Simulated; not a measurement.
Consider O vacancy in rhombohedral LaAlO3, charge state +2. The step: a nearby O atom hops onto the vacant site; the atom moves 2.32 Å along (0.11, -0.18, -0.14) of the unit cell; the moving atom starts with neighbours Al at 1.88, Al at 2.00 Å and ends with Al at 1.88, Al at 2.02 Å. DFT values are from the program (plane-wave PAW, 420 eV unless said) in a cell of 120 host sites, spin-restricted, static, with no finite-size correction. The charge state is imposed; whether it is stable for some Fermi level was not computed. Forms of the defect that were not tried may lie lower. For the PBE band: the check of the saddle point's order was inconclusive.

| Level | Forward barrier (eV) | Cost of the band or of the saddle's single point |
|---|---|---|
| CHGNet universal potential (has no charge state), its own band | 0.52 | - |
| PBE, the Γ point alone, band relaxed | 0.44 | roughly 2.3 core-hours |
| PBE, a 2×2×2 k-point mesh shifted by half a step along c, same geometries | 0.50 | about 8 core-minutes (a rough figure) |
| r2SCAN at 500 eV, the Γ point alone, same geometries | 0.44 | around 110 core-seconds (rough) |

The program is a quantum-chemistry and plane-wave code.
